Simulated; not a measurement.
Consider a periodic stack without vacuum, CaSi2 (0 0 1) on germanium (1 1 1) (film strained to the substrate, faces as cut): substrate slab Ge8, film Ca6Si12, surface cells [[1, -1], [0, 1]] and [[1, 0], [0, 1]], film strained by +5.0 and +5.0 %, faces Ge/Ge and Si/Si as cut (like faces can put a slab off its formula). Its start:

```
CELL_PARAMETERS angstrom
      4.07293     0.00000     0.04273
     -2.03647     3.52727    -0.00957
      2.71201    -0.71739    42.32430
ATOMIC_POSITIONS crystal
  Ge 0.43055 0.47106 0.01406
  Ge 0.26854 0.44368 0.07192
  Ge 0.58066 0.11251 0.09192
  Ge 0.50679 0.15854 0.15054
  Ge 0.82322 0.82718 0.17025
  Ge 0.74582 0.78605 0.22912
  Ge 0.06363 0.45200 0.24918
  Ge 0.98907 0.40066 0.30760
  Ca 0.51883 0.44738 0.94308
  Ca 0.99041 0.05788 0.82186
  Si 0.11829 0.80081 0.99390
  Si 0.34956 0.70599 0.77355
  Si 0.92173 0.09537 0.89221
  Si 0.60924 0.42057 0.87270
  Ca 0.47711 0.64225 0.49914
  Ca 0.92921 0.38069 0.37851
  Si 0.10991 0.97570 0.54710
  Si 0.30606 0.06558 0.32806
  Si 0.86214 0.34383 0.44862
  Si 0.54672 0.68660 0.42905
  Ca 0.04424 0.02359 0.72074
  Ca 0.40958 0.64923 0.60016
  Si 0.68579 0.37146 0.76869
  Si 0.77326 0.30985 0.55246
  Si 0.38972 0.66992 0.67018
  Si 0.06020 0.99543 0.65071
```

The start was prepared with a machine-learned potential, and the result is one local minimum, with the in-plane cell held and forces under 0.04 eV/Å; the film can end far from its bulk form.

All values below come from PBE (plane waves to 420 eV, PAW). No spin–orbit coupling; the runs are not spin-polarised; PBE gaps are too small against experiment. Its k-point mesh 9×9×1, Fermi–Dirac width 0.05 eV.

Q: Predict the relaxed interface.

A: 
| Item | Result |
|---|---|
| interface area | 14.4 Å² |
| period | 43.27 Å |
| gaps between the outermost planes at the two interfaces | 0.93 and 0.93 Å |
| Ge–Si contacts across the interfaces within 1.22 times the sum of covalent radii | 6, mean 2.53 Å |
| Ca–Ge contacts across the interfaces within 1.22 times the sum of covalent radii | 2, mean 3.06 Å |
